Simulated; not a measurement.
# A computed series for SrVO3: magnetic orders

Base system: SrVO3 in the cubic perovskite structure (space group Pm-3m, No. 221; a = 3.858 Å).

Each order is relaxed in cell and atoms; arrows give the starting signs on the magnetic atoms.

Level of theory: PBE (PAW; 420 eV plane waves; spin-orbit coupling left out).

Notes on the quantities. space group: of the atoms, moments ignored.

| variant | shortest interatomic distance | space group |
|---|---|---|
| base | 192.9 pm | Pm-3m (No. 221) |
| non-magnetic | 192.9 pm | Pm-3m (No. 221) |
| ↑↓ start, q = (1/2, 1/2, 1/2), 10 atoms | 192.9 pm | Pm-3m (No. 221) |
| ↑↓ start, q = (0, 1/2, 1/2), 10 atoms | 192.8 pm | Pm-3m (No. 221) |

Stability against distortions was not tested. Starting moments died away for the base, ↑↓ start, q = (1/2, 1/2, 1/2), 10 atoms and ↑↓ start, q = (0, 1/2, 1/2), 10 atoms; all four rows thus describe the same non-magnetic state, and the 0.1 pm between them is numerical noise. Another magnetic solution may exist. No Hubbard U is applied, and correlation can decide whether such a compound is a metal. The final runs are not spin-polarised. An odd electron count without spin: SrVO3.
